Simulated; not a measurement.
Consider O vacancy in Li2ZrO3 (C2/c), charge state +2. These are PBE, PAW (plane waves to 420 eV) values and carry that method's errors.

Settings: 96 host sites, the relaxed PBE lattice, the Γ point alone, smearing 0.01 eV, spin-restricted, no image-charge correction. Static, classical nuclei. The charge state is imposed; whether it is stable for some Fermi level was not computed. Forms of the defect that were not tried may lie lower. The start lies 0.52 eV above the lowest site run (PBE).

Barriers: single points on a 2×2×2 k-point mesh shifted by half a step at the bands' geometries (they differ from the bands' own by up to 0.06 eV, and are uncertain by about as much).

The step: one O atom jumps into the vacancy from a nearby O site. Atoms about the jump, Cartesian Å from the middle of the jump, before and after:

```csv
atom,x0,y0,z0,x1,y1,z1
O1,1.21,0.79,0.08,-1.21,-0.79,-0.08
Li2,0.68,-0.92,-1.42,0.39,-0.96,-1.47
Zr3,-0.35,0.86,1.46,-0.79,0.58,1.42
Li4,-2.08,0.95,-1.53,-1.95,0.81,-1.38
Zr5,0.52,2.32,-1.24,0.50,2.52,-1.37
O6,-1.27,1.99,-0.08,-0.96,2.03,-0.03
O7,-0.19,0.79,-2.57,-0.19,0.86,-2.52
Li8,-0.69,-2.46,1.59,-0.31,-2.36,1.06
O9,0.16,-0.86,2.44,0.46,-0.74,2.38
O10,1.51,-2.34,-0.10,1.44,-2.42,-0.08
Li11,2.22,-0.72,1.18,2.33,-0.85,1.45
O12,-0.58,-2.35,-2.36,-0.51,-2.32,-2.48
Zr13,-2.42,-2.37,-1.39,-2.25,-2.19,-1.24
O14,2.39,-0.77,-2.53,2.31,-0.78,-2.50
O15,-2.94,-0.65,-2.38,-3.08,-0.77,-2.50
O16,-2.20,0.84,2.42,-2.38,0.79,2.54
O17,0.20,2.25,2.70,0.14,2.10,2.58
Li18,-1.17,-0.71,-3.68,-1.22,-0.70,-3.82
O19,2.22,2.20,-2.43,2.25,2.12,-2.34
O20,-1.51,-3.50,0.14,-1.50,-3.74,0.04
Li21,2.39,2.25,1.13,1.99,2.36,1.63
Li22,-3.45,-0.60,1.48,-3.55,-0.74,1.28
Li23,0.28,-3.65,-1.04,0.38,-3.61,-1.27
O24,1.26,3.76,0.07,1.42,3.59,0.13
Zr25,1.55,0.66,-3.77,1.53,0.69,-3.75
Li26,3.28,0.80,-1.28,3.53,0.83,-1.51
```

Question: Where do these atoms stand at the saddle point, and how high is it?

Answer: 
```tsv
atom	x	y	z
O1	-0.23	0.00	-0.30
Li2	0.59	-1.13	-1.46
Zr3	-0.69	0.78	1.45
Li4	-2.04	0.84	-1.47
Zr5	0.33	2.29	-1.28
O6	-1.28	2.37	0.06
O7	-0.28	0.94	-2.76
Li8	-0.21	-2.35	1.13
O9	0.31	-0.74	2.49
O10	1.45	-2.47	-0.09
Li11	2.27	-0.83	1.38
O12	-0.52	-2.38	-2.43
Zr13	-2.31	-2.32	-1.38
O14	2.33	-0.82	-2.53
O15	-2.96	-0.68	-2.42
O16	-2.39	0.83	2.49
O17	0.19	2.20	2.60
Li18	-1.18	-0.62	-3.79
O19	2.16	2.07	-2.27
O20	-1.46	-3.52	0.11
Li21	2.05	2.37	1.59
Li22	-3.59	-0.68	1.36
Li23	0.35	-3.74	-1.18
O24	1.38	3.55	0.11
Zr25	1.54	0.68	-3.75
Li26	3.49	0.80	-1.48
```
It lies 1.04 eV above the start and 1.56 eV above the end. The saddle point's order was not checked.
